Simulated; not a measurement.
For Hf (P6/mmm, No. 191, 3 atoms in the cell; start mp-1009460; another form than the element's usual one), PBEsol (PAW) gives:

```
Property                    Value
-------------------  ------------
lattice parameter a       4.919 Å
lattice parameter c       3.061 Å
bulk modulus B0           115 GPa
cohesive energy      7.03 eV/atom
```

Q: What does r²SCAN (plane waves, PAW) give for the same quantities?

A: 
- lattice constant a: 4.973 Å (grows by 1.1 %)
- lattice parameter c: 3.090 Å (goes up by 0.9 %)
- bulk modulus: 111 GPa (drops by 3.5 %)
- cohesive energy: 6.33 eV/atom (shrinks by 0.70 eV/atom)

Changes are worked out from the printed values.

Unless a cell is named, each level is at its own relaxed cell (PBEsol 21.38, r²SCAN 22.06 Å³/atom).

Levels without +SOC leave out spin–orbit coupling, which shifts energies and cells of such heavy elements.

Caveats: the bulk modulus is −V dP/dV from two relaxed cells at ±2 % in volume (PBEsol, r²SCAN); the relaxation could not lower the start's symmetry, so the cell can be a saddle point above a distorted one (PBEsol, r²SCAN). The program's density-functional and Hartree–Fock values are scalar-relativistic unless marked +SOC, with PAW data made under PBE.

A start named mp-… is a Materials Project structure, which need not be a measured phase.
